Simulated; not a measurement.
Structure of amorphous Si₃₀N₄₅Nb₃ (periodic cell):

```
CELL_PARAMETERS angstrom
      9.56728    -0.04863    -0.06262
     -0.04858     9.71945    -0.10153
     -0.06259    -0.10149     9.56417
ATOMIC_POSITIONS crystal
  Si 0.14026 0.57708 0.90185
  Si 0.90635 0.66783 0.44935
  Si 0.23265 0.28178 0.83134
  Si 0.02826 0.04036 0.83936
  Si 0.75870 0.69135 0.15063
  Si 0.12933 0.51500 0.22799
  Si 0.28018 0.07096 0.05280
  Si 0.40542 0.54544 0.84087
  Si 0.69282 0.45594 0.97632
  Si 0.41468 0.02327 0.76767
  Si 0.93831 0.23699 0.28898
  Si 0.62809 0.13477 0.23690
  Si 0.73274 0.91146 0.98965
  Si 0.38385 0.45628 0.39040
  Si 0.21404 0.72677 0.39819
  Si 0.08173 0.29906 0.06062
  Si 0.41270 0.21503 0.58754
  Si 0.60191 0.62861 0.55946
  Si 0.90176 0.29810 0.77556
  Si 0.19310 0.19293 0.34066
  Si 0.70025 0.87349 0.40324
  Si 0.94028 0.07097 0.54991
  Si 0.45728 0.92362 0.45266
  Si 0.62908 0.71340 0.86325
  Si 0.81285 0.16164 0.00405
  Si 0.65823 0.40396 0.28778
  Si 0.28436 0.84498 0.90192
  Si 0.17646 0.87942 0.60657
  Si 0.40978 0.37189 0.10133
  Si 0.87777 0.59087 0.74189
  N  0.27531 0.25554 0.01461
  N  0.53197 0.28784 0.20383
  N  0.06047 0.99865 0.66668
  N  0.51914 0.62667 0.73121
  N  0.00348 0.52781 0.38796
  N  0.95509 0.43691 0.69460
  N  0.28969 0.58343 0.47456
  N  0.07250 0.74748 0.51859
  N  0.29596 0.67156 0.93316
  N  0.03034 0.14249 0.41310
  N  0.32160 0.28471 0.44758
  N  0.79166 0.31696 0.92257
  N  0.76127 0.25660 0.31618
  N  0.80206 0.96445 0.51576
  N  0.75733 0.58559 0.87352
  N  0.03944 0.66740 0.78594
  N  0.85519 0.03217 0.88509
  N  0.32209 0.47377 0.22057
  N  0.79840 0.74412 0.32342
  N  0.05834 0.23050 0.86414
  N  0.40037 0.98247 0.95532
  N  0.56418 0.49000 0.42509
  N  0.57505 0.98754 0.32417
  N  0.59653 0.20858 0.74574
  N  0.95394 0.17971 0.11463
  N  0.28016 0.88527 0.45016
  N  0.48382 0.04665 0.58210
  N  0.72766 0.51002 0.15410
  N  0.53908 0.31051 0.68249
  N  0.88399 0.82225 0.07794
  N  0.56275 0.78432 0.48234
  N  0.10245 0.32715 0.25068
  N  0.62930 0.76207 0.04677
  N  0.13980 0.95780 0.96434
  N  0.30873 0.16719 0.72799
  N  0.65694 0.87744 0.82005
  N  0.78812 0.64075 0.58833
  N  0.68779 0.06671 0.08265
  N  0.50196 0.45034 0.96522
  N  0.24672 0.45469 0.79158
  N  0.15017 0.70664 0.22942
  N  0.08000 0.48120 0.04465
  N  0.30717 0.87386 0.72983
  N  0.23081 0.06203 0.22027
  N  0.85185 0.18320 0.65264
  Nb 0.69144 0.04719 0.69729
  Nb 0.11027 0.53422 0.58803
  Nb 0.06134 0.87540 0.15582
```

Methods: PBE, scalar-relativistic without spin-orbit coupling; r2SCAN, scalar-relativistic without spin-orbit coupling; HSE06, scalar-relativistic without spin-orbit coupling. Neutral PBE cell, which sets geometry, pressure and energy: sampling: a 2×2×2 Γ-centred mesh; Fermi-Dirac width 0.01 eV; collinear spin, started from moments on atoms. In the spin-polarised cell the level spacing at the Fermi energy can part levels of unlike spin. Exact exchange is cut at the faces of this 10 Å cell, which leaves hybrid gaps a finite-size error.

A CHGNet melt-quench gave the starting glass, which DFT then relaxed. N atoms were pushed apart under 1.9 Å during the dynamics, to hinder bonds among them, yet N54 and N59 (atoms counted from 1 in the list above) ended bonded to each other, a defect of this cell. The hot cell started wider than the set density and was brought back towards it in steps. It is the lowest in DFT energy of 2 quenches. It is a model cell: composition and starting density were chosen by hand, and all elements were melted together. No dispersion term was used. Its density started from a set value of 3.27 and ended at 3.27 g/cm³. Cooling (nominally 450 K/ps over its main leg) ran many orders faster than in experiment, which tends to leave more defects and strain. One small periodic cell is one sample of the glass; other quenches scatter about these values. The volume was held where the preparation left it and the shape relaxed.

Problem. Give the pressure and the spacing of the highest filled and lowest empty levels.

Solution. 
| Property | Value |
|---|---|
| Pressure on a 2×2×2 Γ-centred mesh | -0.66 GPa |
| Largest force and stress component on that mesh (the relaxation ran on the zone centre alone) | 0.14 eV/Å and 0.7 GPa |
| Level spacing at the Fermi energy on a 2×2×2 Γ-centred mesh (PBE) | 0.62 eV |
| Level spacing at the Fermi energy at the zone centre (PBE) | 0.69 eV |
| Level spacing at the Fermi energy at the zone centre (r2SCAN) | 0.82 eV |
| Level spacing at the Fermi energy at the zone centre (HSE06) | 1.48 eV |
| Distance between the nearest levels spread over more than a fifth of the atoms or a third of the atoms of their main element (six at least) (PBE, zone centre) | 2.51 eV |
| Net moment | 0.00 μB (unpaired spins of both signs, a broken-symmetry state) |

Problem. At PBE and the zone centre, how localised are the states just below and above the Fermi level (participation number: the atoms over which a state spreads)?

Solution. The highest filled state is spread over 7.6 atoms' worth, largest on N59, with weights by element (charge in smoothed Voronoi cells) N 0.68, Nb 0.17, Si 0.15. The lowest empty state is spread over 3.5 atoms' worth, largest on Nb78, with weights by element (charge in smoothed Voronoi cells) Nb 0.55, N 0.34, Si 0.12.

At PBE the levels at both edges of the gap are localised (band-tail or defect states), and the nearest spread-out levels lie 2.5 eV apart at the zone centre.

Neighbours within Si-Si 2.60 Å, Si-N 2.12 Å, Si-Nb 2.78 Å, N-N 1.70 Å, N-Nb 2.58 Å, Nb-Nb 3.12 Å count as bonded. Two cations that share two anions don't count as bonded, nor two that share one unless they lie closer than Si-Si 2.38 Å, Si-Nb 2.71 Å, Nb-Nb 3.04 Å.

Added carriers, by PBE, scalar-relativistic without spin-orbit coupling on the zone centre alone. Charged cells keep the cell fixed and stand in a uniform background, with no image correction, at a width of 0.01 eV; where the count is odd the moment is locked at 1 μB, unless the neutral cell bore moments. Each starts from the undistorted neutral geometry alone. PBE's self-interaction favours spread-out carriers, so it can miss traps that a hybrid finds.

Problem. What happens at PBE when the cell takes an extra electron and the atoms relax?

Solution. Relaxation lowers the charged cell by 0.25 eV. The largest moves are Nb78 0.13 Å, N64 0.09 Å, Si13 0.09 Å, N71 0.07 Å. The neutral cell had unpaired spins already, so no single level is told as the carrier's. No bond crosses its cut-off with a change of over 0.15 Å (metal-metal contacts aside). Made neutral again at that geometry, the cell lies +0.33 eV from the neutral start.

Problem. What happens at PBE when the cell takes a hole and the atoms relax?

Solution. Relaxation lowers the charged cell by 0.29 eV. The largest moves are N59 0.17 Å, N54 0.15 Å, Si10 0.12 Å, N51 0.08 Å. The neutral cell had unpaired spins already, so no single level is told as the carrier's. No bond crosses its cut-off with a change of over 0.15 Å (metal-metal contacts aside). Made neutral again at that geometry, the cell lies +0.33 eV from the neutral start.

A PBE run started with 1 μB on atoms that lack a bond or may hold spare charge kept moments and lay lower, so the cell was relaxed again with them.
